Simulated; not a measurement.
Given:

```yaml
crystal:
  lattice:
    - [-4.40066, 4.40066, 4.40066]
    - [4.40066, -4.40066, 4.40066]
    - [4.40066, 4.40066, -4.40066]
  atoms:
    - { symbol: Si, position: [0.50000, 0.75000, 0.25000] }
    - { symbol: Si, position: [0.25000, 0.50000, 0.75000] }
    - { symbol: Si, position: [0.50000, 0.25000, 0.75000] }
    - { symbol: Si, position: [0.75000, 0.50000, 0.25000] }
    - { symbol: Si, position: [0.75000, 0.25000, 0.50000] }
    - { symbol: Si, position: [0.25000, 0.75000, 0.50000] }
    - { symbol: O, position: [0.68665, 0.39553, 0.00000] }
    - { symbol: O, position: [0.60447, 0.60447, 0.29111] }
    - { symbol: O, position: [0.39553, 0.68665, 0.00000] }
    - { symbol: O, position: [0.31335, 0.31335, 0.70889] }
    - { symbol: O, position: [0.00000, 0.68665, 0.39553] }
    - { symbol: O, position: [0.29111, 0.60447, 0.60447] }
    - { symbol: O, position: [0.00000, 0.39553, 0.68665] }
    - { symbol: O, position: [0.70889, 0.31335, 0.31335] }
    - { symbol: O, position: [0.39553, 0.00000, 0.68665] }
    - { symbol: O, position: [0.60447, 0.29111, 0.60447] }
    - { symbol: O, position: [0.68665, 0.00000, 0.39553] }
    - { symbol: O, position: [0.31335, 0.70889, 0.31335] }
```

Level of theory: PBEsol, rigid bands (plane waves, PAW, scalar-relativistic). How the cell was made: cell and atoms relaxed with PBEsol.

Problem. What conductivity effective mass do dilute holes have at 300 K?

Solution. 14.9 mₑ.

Problem. Predict the electron conductivity mass (n e² τ/σ) at 300 K, by direction if it differs.

Solution. 0.63 mₑ.

Problem. And the band gap?

Solution. 5.79 eV at this level; semilocal functionals usually fall short of the measured gap.

Rigid bands, one relaxation time for all states, no polarons. Spin-orbit coupling is left out; where it splits the top of the valence band it changes the hole mass and lowers the gap by about a third of the splitting.

SiO2 (I-43m) is not the form stable at room temperature and pressure; it is a metastable, high-pressure, high- or low-temperature or hypothetical form.
